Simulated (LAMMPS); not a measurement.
Consider a disordered solid quenched from a melt of GaAs, 216 atoms, at 830 K and 0 GPa, brought to that temperature within a few picoseconds in molecular dynamics.

Method: classical MD, pair style bop, file GaAs.bop.table (LAMMPS).

Q: What does the simulation give for the coordination number of Ga by As, the first peak of g(r), As-As, the mean As-Ga-As angle, the most common As-Ga-Ga angle, the mean frequency of the velocity spectrum?

A: coordination number of Ga by As: 3.26 (counted to 2.98 Å); first peak of g(r), As-As: 2.48 Å, height 2.1; mean As-Ga-As angle: 111° (the distribution is broad, with no sharp peak); most common As-Ga-Ga angle: in the 3° bin centred on 88.5° (mean of all 96°); mean frequency of the velocity spectrum: 5.3 THz.

Caution: enthalpy drifts during the constant-pressure average: a transition or slow ageing; fluctuation values are void.
